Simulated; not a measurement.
```xyz
32
Lattice="-5.7590 5.7820 5.7707 5.7532 -5.7820 5.7650 5.7477 5.7708 -5.7708" Properties=species:S:1:pos:R:3 pbc="T T T"
Zn     5.7872     2.8667    -2.8747
Zn     5.6319    -0.1288    -0.0214
Zn     5.7379    -2.8841     2.7710
Ga     2.8863     5.7312    -2.8032
Ga     0.1061     0.0410     0.0242
Ga     2.7832     2.8382    -0.0284
Zn     2.9127    -0.0491     2.8390
Ga     5.7364     2.8581     3.0611
Ga     2.8508    -2.7928     5.7164
Ga     0.0797     5.8929    -0.0966
Zn     0.0702     2.9024     2.8158
Zn     2.7926     5.7823     2.8591
Ga     0.1984    -0.0159     5.8168
Zn     2.8144     2.7957     5.7191
Zn    -2.9708     5.8209     2.8407
Ga    -2.9660     2.9473     5.9060
As     1.4280    -1.4428     4.2652
Se     7.2264     1.4487     1.4579
As     1.4053     4.2961    -1.4752
Se    -1.4230     1.4529     4.3553
As     1.4667     1.4353     1.4935
Se     4.3374     4.2819     1.4464
As     4.2531     1.4037     4.2990
As    -4.2818     4.3552     4.3201
Se    -1.4112     4.3689     1.4112
As     1.4022     7.2024     1.4774
Se     1.4251     4.3480     4.3159
Se     4.2980    -4.3491     4.3657
As     1.4344     1.4838     7.2380
Se     4.2946     4.3747    -4.3408
Se     4.2990     1.4527    -1.4542
As     4.2978    -1.4693     1.4589
```

The mixing enthalpy is taken against the end members in the zinc blende type, relaxed in the same cell and mesh.

All values below come from PBE (plane waves to 420 eV, PAW). No spin–orbit coupling; PBE gaps are too small against experiment. Its k-point mesh 3×3×3, Fermi–Dirac width 0.01 eV.

Give the composition and order of this alloy cell, and its volume, bond lengths, mixing enthalpy and gap.

A 32-atom cell of (Ga,Zn)(As,Se) started in the zinc blende structure, site fractions Ga 0.500, Zn 0.500, As 0.500, Se 0.500, short-range order -0.08 among the nearest mixed sites of the first mixed sublattice (0 is random, a negative value favours unlike neighbours), space group P1 at the end.
```
Property                                                                                           Value
----------------------------------------------------------  --------------------------------------------
volume per atom                                                                                 23.95 Å³
Se–Zn bonds (within 1.22 times the sum of covalent radii)   2.548 Å on average, from 2.460 to 2.687 (16)
As–Zn bonds (within 1.22 times the sum of covalent radii)   2.440 Å on average, from 2.402 to 2.506 (16)
Ga–Se bonds (within 1.22 times the sum of covalent radii)   2.557 Å on average, from 2.488 to 2.649 (16)
As–Ga bonds (within 1.22 times the sum of covalent radii)   2.451 Å on average, from 2.408 to 2.496 (16)
mixing enthalpy per site of the first mixed sublattice                                           156 meV
departure of the mean lattice parameter from Vegard's line                                        +0.4 %
PBE gap over the mesh and listed points off it                                                   0.09 eV
gap bowing from this cell (PBE)                                                                   2.3 eV
```
